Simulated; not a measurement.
Base system: BeSe in the zinc blende structure (space group F-43m, No. 216; a = 5.1778 Å). Axes: x, y, z lie along the cube axes.

The values are results of an electronic-structure code, PBE, PAW, cutoff 420 eV, without spin-orbit coupling, not measurements.

Base values:

| Quantity | Value |
|---|---|
| Volume per atom | 17.35 Å³ |

One thing is altered: uniaxial stress, 1 GPa compression along z; all other stress components relax to zero.

Question: Predict the new volume per atom.

Answer: The volume per atom falls by 0.075 Å³, from 17.35 Å³ to 17.28 Å³.

Load acts through the strain it causes; cell and atoms are relaxed under it. Beyond what the load breaks, stability against distortions was not tested.
